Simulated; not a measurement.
Terminations of the (111) surface of fcc Pt, measured from the surface 'clean 1x1'. Atoms come from or go to: Au: fcc Au, Cu: fcc Cu, Ga: alpha gallium, I: ½ I2(g), Ir: fcc Ir, Li: bcc Li, Pt: fcc Pt, Ru: hcp Ru, Te: trigonal Te, V: bcc V, W: bcc W. ΔE is the energy of forming the row's surface from that one (negative: more stable at these reservoirs); the vacuum level's shift is aligned on the shared bottom. No zero-point or thermal terms. These are constructed structures in small cells; real faces may alloy, dewet or reconstruct in larger ones, and not all known structures of the face are among them. The clean slab is about 11 Å thick, and added layers come on top of that; Fermi-Dirac smearing of 0.1 eV. Bottom of the slabs: a bare face, its two planes held. Relaxed from the named starts with such symmetry as they have, on meshes of like density; energies extrapolated to zero smearing; no spin-orbit coupling, no U. Spin-polarised runs, if any, are marked in brackets, and their order is one that fits the cell; the others ran without spin. A dash marks a value that is undefined for that row (no clear gap, or no work function of a gapped slab) or was not read reliably on its mesh.

All values below come from PBE (plane waves to 420 eV, PAW).

| surface | atoms added per 1x1 | ΔE per 1x1 (eV) | shift of the vacuum level (eV) | work function (eV) |
|---|---|---|---|---|
| a pseudomorphic layer of Au in the other hollow | +1 Au | (withheld) | -0.34 | 5.35 |
| (√3x√3)R30° layer of Te, one a cell, on the site that continues the host's stacking | +0.333 Te | -0.60 | -1.65 | 4.04 |
| (√3x√3)R30° layer of Li, one a cell, on the site that continues the host's stacking | +0.333 Li | -0.47 | -3.52 | 2.17 |
| p(2x2), one Pt site of the top plane empty | -0.25 Pt | 0.27 | -0.25 | 5.44 |
| a pseudomorphic layer of Ir in the host's stacking | +1 Ir | (withheld) | -0.07 | 5.61 |
| (√3x√3)R30° surface alloy, Ga on one Pt site of the top plane | +0.333 Ga, -0.333 Pt | -0.52 | -0.42 | 5.27 |
| p(2x2) layer of I, one a cell, on the site that continues the host's stacking | +0.25 I | -0.34 | -1.30 | 4.38 |
| a layer of Cu in place of the second plane | +1 Cu, -1 Pt | -0.43 | -0.06 | 5.62 |
| a layer of V in place of the third plane [spin start, no net moment] | -1 Pt, +1 V | -1.30 | 0.05 | 5.77 |
| a pseudomorphic layer of Au in the host's stacking | +1 Au | (withheld) | -0.34 | 5.35 |
| a pseudomorphic layer of Ru in the host's stacking | +1 Ru | 0.73 | -0.47 | 5.21 |
| a pseudomorphic layer of W in the host's stacking | +1 W | 0.47 | -0.26 | 5.43 |

### Question
Some entries are withheld; supply them.

### Answer

- a pseudomorphic layer of Au in the other hollow, ΔE per 1x1 (eV): -0.22
- a pseudomorphic layer of Ir in the host's stacking, ΔE per 1x1 (eV): 0.59
- a pseudomorphic layer of Au in the host's stacking, ΔE per 1x1 (eV): -0.25
